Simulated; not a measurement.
# AgCl, response to strain

Consider AgCl in the rock salt structure (space group Fm-3m, No. 225; a = 5.611 Å). Axes: x, y, z lie along the cube axes.

Strains are applied to the cell and any free atomic positions relax.

Computed with PBE/PAW, without spin-orbit coupling.

Notes on the quantities. energy relative to the base: free energy F.

| variant | band gap | energy relative to the base | volume per atom |
|---|---|---|---|
| base | 0.92 eV | 0 meV/atom | 22.09 Å³ |
| tensor shear ε_xy = +2.00 % | 0.89 eV | … | 22.08 Å³ |
| tensor shear ε_xy = +0.57 % | 0.91 eV | +0.1 meV/atom | 22.09 Å³ |
| tensor shear ε_xy = +0.29 % | 0.92 eV | 0.0 meV/atom | 22.09 Å³ |
| tensor shear ε_xy = +1.71 % | 0.89 eV | … | 22.08 Å³ |
| tensor shear ε_xy = +1.14 % | 0.90 eV | +0.2 meV/atom | 22.08 Å³ |
| tensor shear ε_xy = +0.86 % | 0.91 eV | +0.1 meV/atom | 22.09 Å³ |
| tensor shear ε_xy = +1.43 % | 0.90 eV | … | 22.08 Å³ |

Q: Complete the table.

A: 
- tensor shear ε_xy = +2.00 %, energy relative to the base: +0.7 meV/atom
- tensor shear ε_xy = +1.71 %, energy relative to the base: +0.5 meV/atom
- tensor shear ε_xy = +1.43 %, energy relative to the base: +0.4 meV/atom

No phonon test of stability was made.
